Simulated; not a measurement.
For SnS₂ (P6₃mc, No. 186; structure not from a measured cell), PBE (plane waves, PAW) gives:

```
Property                                 Value
------------------------------  --------------
equilibrium lattice constant a         3.702 Å
c axis length                         13.842 Å
enthalpy of formation           -0.399 eV/atom
```

### Question
What does PBE-D4 (plane waves, PAW) give for the same quantities?

### Answer

- lattice constant a: 3.667 Å (shrinks by 0.9 %)
- lattice parameter c: 11.644 Å (shrinks by 16 %)
- formation enthalpy: -0.448 eV/atom (moves by -0.049 eV/atom)

Changes are worked out from the printed values.

Unless a cell is named, each level is at its own relaxed cell (PBE 27.39, PBE-D4 22.60 Å³/atom).

Levels without +SOC leave out spin–orbit coupling, which shifts energies and cells of such heavy elements.

Caveats: the relaxation could not lower the start's symmetry, so the cell can be a saddle point above a distorted one (PBE, PBE-D4). The program's density-functional and Hartree–Fock values are scalar-relativistic unless marked +SOC, with PAW data made under PBE.
